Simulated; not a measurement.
Start of a relaxation of CaF2-ML on SnS2 (SnS2 octahedral (1T); with S of the lower layer towards F of the upper; CaF2-ML a predicted or substrate-bound sheet, here free; layers strained to one cell):

```
CELL_PARAMETERS angstrom
      3.66429     0.00000     0.00000
     -1.83214     3.17337     0.00000
      0.00000     0.00000    25.96000
ATOMIC_POSITIONS crystal
  S  0.66667 0.33333 0.34669
  Sn 0.00000 0.00000 0.40370
  S  0.33333 0.66667 0.46071
  F  0.00000 0.00000 0.58012
  Ca 0.66667 0.33333 0.61672
  F  0.33333 0.66667 0.65331
```

Calculation: PBE (plane waves to 420 eV, PAW). Scalar-relativistic, without spin–orbit coupling. Its k-point mesh 9×9×1, Fermi–Dirac width 0.01 eV. A dipole correction is on.

Without a dispersion term the force test is met over a range of spacings. Held fixed: the whole cell; free forces relaxed under 0.012 eV/Å.

### Question
What does it relax into, and how much energy is released?

### Answer
The energy falls by 0.007 eV, and the end has space group P3m1, which the start had and the run cannot lower; the largest move of an atom within the cell is 0.207 Å (F4).

```
CELL_PARAMETERS angstrom
      3.66429     0.00000     0.00000
     -1.83214     3.17337     0.00000
      0.00000     0.00000    25.96000
ATOMIC_POSITIONS crystal
  S  0.66667 0.33333 0.33909
  Sn 0.00000 0.00000 0.39651
  S  0.33333 0.66667 0.45392
  F  0.00000 0.00000 0.58808
  Ca 0.66667 0.33333 0.62391
  F  0.33333 0.66667 0.65975
```
